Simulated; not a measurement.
Terminations of the (111) surface of fcc Ir, measured from the surface 'clean 1x1'. Atoms come from or go to: Al: fcc Al, Co: hcp Co, ferromagnetic, In: tetragonal indium, Ir: fcc Ir, Nb: bcc Nb, Ni: fcc Ni, ferromagnetic, Os: hcp Os, Pb: fcc Pb, Pd: fcc Pd, Rh: fcc Rh, Sc: hcp Sc, Sn: beta tin. ΔE is the energy of forming the row's surface from that one (negative: more stable at these reservoirs); the vacuum level's shift is aligned on the shared bottom. No zero-point or thermal terms. These are constructed structures in small cells; real faces may alloy, dewet or reconstruct in larger ones, and not all known structures of the face are among them. Slabs of about 11 Å, Fermi-Dirac smearing of 0.1 eV. Bottom of the slabs: a bare face, its two planes held. Relaxed from the named starts with such symmetry as they have, on meshes of like density; energies extrapolated to zero smearing; spin only where a row says so; no spin-orbit coupling, no U. Brackets mark spin-polarised runs, whose order is one that fits the cell. A dash marks a value that is undefined for that row (no clear gap, or no work function of a gapped slab) or was not read reliably on its mesh.

Level of theory: PBE (plane waves to 420 eV, PAW).

```
surface                                                                               atoms added per 1x1  ΔE per 1x1 (eV)  shift of the vacuum level (eV)  work function (eV)
-----------------------------------------------------------------------------------  --------------------  ---------------  ------------------------------  ------------------
a pseudomorphic layer of Sn in the host's stacking                                                  +1 Sn             0.49                           -1.98                3.53
a layer of Rh in place of the second plane                                                   -1 Ir, +1 Rh       (withheld)                            0.00                5.50
a layer of Nb in place of the third plane                                                    -1 Ir, +1 Nb            -0.38                            0.10                5.62
a pseudomorphic layer of Co in the host's stacking [spin, 2.0 μB a cell]                            +1 Co             0.17                           -0.76                4.73
a pseudomorphic layer of Ni in the other hollow [spin, 0.6 μB a cell]                               +1 Ni             0.09                           -0.62                4.88
(√3x√3)R30° surface alloy, Pd on one Ir site of the top plane                        -0.333 Ir, +0.333 Pd       (withheld)                           -0.14                5.36
a layer of Sc in place of the second plane                                                   -1 Ir, +1 Sc       (withheld)                           -0.44                5.02
(√3x√3)R30° layer of Pb, one a cell, on the site that continues the host's stacking             +0.333 Pb            -0.45                           -1.58                3.91
a layer of Os in place of the second plane                                                   -1 Ir, +1 Os            -0.04                           -0.25                5.24
a layer of Al in place of the third plane                                                    +1 Al, -1 Ir            -1.01                            0.21                5.73
one row in 3 of the top plane missing                                                           -0.333 Ir       (withheld)                           -0.36                5.14
(√3x√3)R30° surface alloy, In on one Ir site of the top plane                        +0.333 In, -0.333 Ir            -0.37                           -1.15                4.35
```

**Question.** What belongs in the gaps?

**Answer.** 
- a layer of Rh in place of the second plane, ΔE per 1x1 (eV): -0.06
- (√3x√3)R30° surface alloy, Pd on one Ir site of the top plane, ΔE per 1x1 (eV): -0.07
- a layer of Sc in place of the second plane, ΔE per 1x1 (eV): -0.80
- one row in 3 of the top plane missing, ΔE per 1x1 (eV): 0.43
